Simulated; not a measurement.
Take Sn in the diamond structure (space group Fd-3m, No. 227; relaxed with 0.1 eV smearing) as the base.

```xyz
2
Lattice="0.0000 3.3277 3.3277 3.3277 0.0000 3.3277 3.3277 3.3277 0.0000" Properties=species:S:1:pos:R:3 pbc="T T T"
Sn     1.6638     1.6638     1.6638
Sn     0.0000     0.0000     0.0000
```

Cartesian axes are those of the cell as printed.

The values are results of Kohn–Sham DFT with the PBE functional, run with PAW and 420 eV plane waves, without spin-orbit coupling, not measurements.

Strains are applied to the cell and any free atomic positions relax; under biaxial strain the out-of-plane vector relaxes too; under stress the whole cell relaxes.

One change was made to it. Results:

```tsv
quantity	base	after
shortest interatomic distance	2.882 Å	2.877 Å
energy relative to the base (free energy F)	0 meV/atom	+0.7 meV/atom
band gap	zero	zero
```

Which change produced these results?
A) uniaxial strain ε_zz = −2.32 %
B) isotropic strain +0.48 %
C) biaxial strain −2.10 %, plane normal [001], relaxed out of plane
D) uniaxial stress, 2 GPa tension along x
E) tensor shear ε_xz = +0.78 %

E, tensor shear ε_xz = +0.78 %. For comparison, the shortest interatomic distance in the other runs: uniaxial stress, 2 GPa tension along x gives 2.904 Å; biaxial strain −2.10 %, plane normal [001], relaxed out of plane gives 2.862 Å; uniaxial strain ε_zz = −2.32 % gives 2.860 Å; isotropic strain +0.48 % gives 2.896 Å.

Beyond what the load breaks, stability against distortions was not tested.
